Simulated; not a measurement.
Worked example: relaxation of cell and atoms of MnS (F-43m, 2 atoms in the cell).

Level of theory: PBEsol, default PAW files made with PBE (plane waves).

The change in words: atoms on their sites; basis.ecutwfc: 30.9 Ry → 21.7 Ry; relax: default → cell and atoms. Reference geometry:
```xyz
2
Lattice="0.0000 2.4809 2.4809 2.4809 0.0000 2.4809 2.4809 2.4809 0.0000" Properties=species:S:1:pos:R:3 pbc="T T T"
Mn     0.0289     0.0289     0.0289
S      1.2404     1.2404     1.2404
```
Moments meant for the start (each program seeds them in its own way; μB, in the order of the atoms Mn S): 4.0 0.0.

Reference input (self-consistent single point, DFT, PBEsol, plane waves, default PAW files made with PBE): basis.ecutwfc = 30.9 Ry; kpoints.mp_grid.grid = 9 9 9; hamiltonian.xc = pbesol; hamiltonian.pseudopotentials = {kind: paw} (the program's default PAW files); magnetization.spin_polarized = true; scf.occupations.method = gaussian; scf.occupations.width = 0.0073 Ry. This run's input differs from it in these lines:

Input:
```diff
@@ -6,6 +6,6 @@
   atoms:
-    - { symbol: Mn, position_ang: [0.028868, 0.028868, 0.028868], spin: 4.0 }
+    - { symbol: Mn, position_ang: [0.000000, 0.000000, 0.000000], spin: 4.0 }
     - { symbol: S, position_ang: [1.240442, 1.240442, 1.240442] }
 basis:
-  ecutwfc: 30.9 Ry
+  ecutwfc: 21.7 Ry
 kpoints:
@@ -19,2 +19,4 @@
   occupations: { method: gaussian, width: 0.0073 Ry }
+relax:
+  cell: {}
 output:
```

Log, with long lists cut:

```
   [... SCF lines of the steps left out ...]
relax step   1: F+E_penalty+E_count = -4754.08896784 eV  Δ(F+E_penalty+E_count) = +0.000e0 eV  max|allowed force component| = 2.220e-16 eV/Å  Δτ_max = 0.0000 Å  P = -3.603 GPa  Ω = 30.539 Å³  (13 SCF iters, dr2 threshold 1.00e-7 eV, accepted)
relax step   2: F+E_penalty+E_count = -4754.13058840 eV  Δ(F+E_penalty+E_count) = -4.162e-2 eV  max|allowed force component| = 1.920e-16 eV/Å  Δτ_max = 0.0000 Å  P = -0.186 GPa  Ω = 30.049 Å³  energy of the carried Pulay correction = +3.579e-2 eV  [...]
   [... lines left out ...]
relax step   8: F+E_penalty+E_count = -4754.10155791 eV  Δ(F+E_penalty+E_count) = -3.107e-3 eV  max|allowed force component| = 1.816e-16 eV/Å  Δτ_max = 0.0000 Å  P = -0.024 GPa  Ω = 29.783 Å³  energy of the carried Pulay correction = +3.071e-3 eV  [...]
relax step   9: F+E_penalty+E_count = -4754.09467041 eV  Δ(F+E_penalty+E_count) = +6.888e-3 eV  max|allowed force component| = 1.816e-16 eV/Å  Δτ_max = 0.0000 Å  P = -0.014 GPa  Ω = 29.783 Å³  stress off target by 1.41e-2 GPa  SCF on the basis [...]
basis re-selected at this cell: Δ(F+E_penalty+E_count) = +6.888e-3 eV, ΔP = +0.010 GPa vs the last step
the relaxation is at rest under the 24 symmetry operations that the run kept from its start: a minimum is not shown …
the relaxation's final electronic state is not compared with the one that a single-point calculation of its input finds at the relaxed geometry …
Magnetization: 0.2315 μB (10.6157 up, 10.3843 down)
   [... lines left out ...]
Absolute magnetization: 0.2479 μB (∫|ρ↑−ρ↓|, with the PAW one-centre terms)
Free energy (F): -4754.094670 eV
Fermi energy:    11.837610 eV
   [... lines left out ...]
to start a new deck from the relaxed geometry:
  cell:  # Å, volume = 29.7833 Å³
    - [-1.0063359764968789e-33, 2.460260975433863, 2.460260975433863]
    - [2.460260975433863, -8.139856822550705e-33, 2.460260975433863]
    - [2.460260975433863, 2.460260975433863, -6.725891083422178e-33]
  atoms:
    - { symbol: Mn, position: [1.734723475976807e-17, 1.734723475976807e-17, 1.734723475976807e-17] }
    - { symbol: S, position: [0.25, 0.25, 0.25] }
```

The run converged.  The full log also holds: “iter 7 did not close the SCF: its close was put off for a magnetic moment that had not settled (scf_convergence_deferred on its scf_iter line)”. The full log also holds: “iter 9 did not close the SCF: its close was put off for a magnetic moment that had not settled (scf_convergence_deferred on its scf_iter line)”.

Summary of the result:
- Free energy E − TS (on the zero of these files) = -4754.0947 eV
- Fermi level (on the code's own zero) = 11.84 eV
- Pressure = -0.01 GPa
- Size of the cell's spin moment = 0.23 μB
- Final cell = a = 3.4793 Å, b = 3.4793 Å, c = 3.4793 Å, α = 60.00°, β = 60.00°, γ = 60.00°
- Final volume per atom = 14.89 Å³
- Relaxation steps = 9

The starting cell comes from a database of computed structures (which also holds hypothetical and non-ambient phases and stackings), without a prior relaxation at this level. Its lattice was rescaled by up to half a per cent. The moments shrank to a small part of their start, which leaves a nearly non-magnetic metal in a collapsed cell. Real zincblende MnS is a high-spin antiferromagnet with a much larger cell, and this two-atom cell can't hold antiferromagnetic order, so the final volume is not that of the real compound. The program warned that a starting moment was not kept. The relaxation keeps the symmetry of its start, so its end need not be a minimum. The program's pressure includes its estimate of the finite-basis (Pulay) stress. Without the estimate this run gives -12.21 GPa. The cutoff lies below the one recommended for these files.
